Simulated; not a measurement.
Consider the energy of the reaction as written. Reaction: 3 Se (P3₁21) + 2 In (I4/mmm) → cell A. A negative value means that the right-hand side lies lower.

Cell A: a stack of composition In2Se3 on the in-plane vectors of InSe (P6₃/mmc) (0001), but not a cut of that crystal, 5 atoms, hexagonal cell of 4.03 Å (14.1 Å²), symmetry P3m1, 6.8 Å thick under 16 Å of vacuum, so it may be strained; planes from bottom to top: Se | In | Se | In | Se, its two faces unlike (dipole correction applied); a model cell; spin state with PBE: run without spin, k-point mesh 9×9×1.
```xyz
5
Lattice="4.0317 0.0000 0.0000 -2.0159 3.4916 0.0000 0.0000 0.0000 22.7352" Properties=species:S:1:pos:R:3 pbc="T T T"
Se     2.0159     1.1639     7.9623
In     0.0000     0.0000     9.2331
Se     0.0000     0.0000    11.7573
In     0.0000     2.3277    13.4370
Se     2.0159     1.1639    14.7765
```

Reference: Se (P3₁21), 3 atoms in the cell, k-point mesh 12×12×8 on the run's own vectors. Conventional cell: a = b = 4.066 Å, c = 5.131 Å, α = β = 90.00°, γ = 120.00°. PBE+D3(BJ) packs the chains much closer together than in real selenium, and every level uses this cell.

Reference: In (I4/mmm), 1 atom in the cell, k-point mesh 24×24×24 on the run's own vectors. Conventional cell: a = b = 3.3743 Å, c = 4.5822 Å, α = β = γ = 90.00°. This relaxed cell is squashed along c relative to fcc, whereas real indium is stretched along c.

Computed with an electronic-structure code (plane waves, PAW), the program's default PAW set, cutoff 420 eV, 500 eV for r2SCAN. The structures are at rest with PBE+D3(BJ), within the held lattices; other levels are single points on them. HSE06 runs on coarser k-point meshes, mended by the PBE difference between the two meshes. Some cells are metallic or hold partly filled levels, where a hybrid on a coarse mesh is less sure. Neutral cells; Fermi-Dirac smearing of at most 0.10 eV in the solids, energies taken to zero width. The lattices are those relaxed with PBE+D3(BJ) or held as stated, so at other levels the solids can be strained, which adds to the spread. A dispersion term (D3(BJ), or D4 for r2SCAN) was computed beside these levels and is taken off wherever the name lacks it. No zero-point or thermal terms. The structures are the rest points that the relaxations reached, not proven lowest. The runs are scalar-relativistic, without spin-orbit coupling. No correction for cell size. Cell A has symmetry P3m1 and got no random move, so less symmetric positions, which may lie lower, weren't tried.

Problem. Give the value at the level r2SCAN+D4.

Solution. -3.25 eV, for 3 Se (P3₁21) + 2 In (I4/mmm) → cell A.

Problem. How does the value move with the functional?

Solution. 
```tsv
Method	value (eV)	less r2SCAN+D4
PBE	-2.62	0.63
PBE+D3(BJ)	-2.15	1.10
r2SCAN	-3.46	-0.21
HSE06	-3.34	-0.09
```

The levels span 1.31 eV, from r2SCAN (-3.46) to PBE+D3(BJ) (-2.15).

The program is a first-principles code.
